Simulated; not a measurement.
## Effect of biaxial strain +2.50 %, plane normal [001], relaxed out of plane on BeS

The parent structure is BeS in the zinc blende structure (space group F-43m, No. 216; a = 4.7964 Å). Axes: x, y, z lie along the cube axes.

It is then changed as follows: tensile biaxial strain of 2.50 % in the plane normal to [001], as in epitaxy on a mismatched substrate; the out-of-plane cell vector and the atoms relax.

Level of theory: DFT with LDA, PAW potentials and a 420 eV plane-wave cutoff, scalar-relativistic without spin-orbit coupling. Settings: 12×12×12 k-points, 0.05 eV Fermi–Dirac smearing.

- Volume per atom = 14.19 Å³ (base 13.79 Å³)
- Space group = I-4m2 (No. 119) (base F-43m (No. 216))
- Shortest interatomic distance = 209.7 pm (base 207.7 pm)
- Energy relative to the base (free energy F) = +9.2 meV/atom
- Pressure (mean of the normal stresses, compression positive) = -2.76 GPa (base 0.00 GPa)
- Band gap = 2.51 eV (base 2.82 eV)
- Gap character = indirect, Γ → M
- Smallest direct gap = 5.33 eV (base 5.49 eV)
- Electron mass = 0.75 mₑ along k, 0.30 mₑ across (at M) (base 0.80 mₑ along k, 0.28 mₑ across (at X))
- Hole mass = 0.34 mₑ out of plane, 0.52 mₑ in plane (at Γ)
- Valence-band top at Γ (three highest levels, from the VBM) = 0.00, -0.23, -0.23 eV (base 0.00, 0.00, 0.00 eV)
- Out-of-plane strain = -2.10 %
- Ratio −ε⊥/ε∥ = 0.84
- Mean in-plane stress (compression positive) = -4.1 GPa

Effective masses come from finite differences of ±0.01 Å⁻¹. Along k means along the line from Γ to the band edge. Stability against distortions was not tested. Labels are those of the standard path for the cell's own space group.
